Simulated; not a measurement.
## Effect of 3 layers on BeSe

Base system: BeSe in the zinc blende structure (space group F-43m, No. 216; a = 5.178 Å). Axes: x, y, z lie along the cube axes.

One thing is altered: a free-standing slab of 3 layers (6 atoms, 2 a layer) is cut normal to [110], with 15 Å of vacuum and the in-plane cell held at bulk.

Level of theory: PBE/PAW, without spin-orbit coupling. Γ-centred 9×7×1 mesh, Fermi–Dirac width 0.05 eV, for the changed cell.

The layer's space group (with vacuum) is Pmm2 (No. 25) and the shortest interatomic distance drops by 0.078 Å to 2.164 Å. The band gap falls by 0.84 eV, from 2.67 eV to 1.83 eV and the gap character is indirect, Γ → X. The smallest direct gap falls by 1.98 eV (4.22 eV → 2.24 eV) and the valence-band top at Γ (three highest levels, from the VBM) becomes 0.00, -0.37, -0.59 eV (base: 0.00, 0.00, 0.00 eV). The excess energy per area of both faces (slab less bulk energy over the cell's area: twice a surface energy) is 1.05 J/m² and the thickness between the outermost nuclei is 3.90 Å. The change of the spacing d12 from its bulk value of 1.831 Å is -7.5 %.

Cost of the whole job for the changed cell (relaxation, final SCF and bands): very roughly 100 core-seconds.

The excess energy carries the mismatch between the slab's and the bulk's meshes. No phonon test of stability was made. Labels are those of the standard path for the cell's own space group.
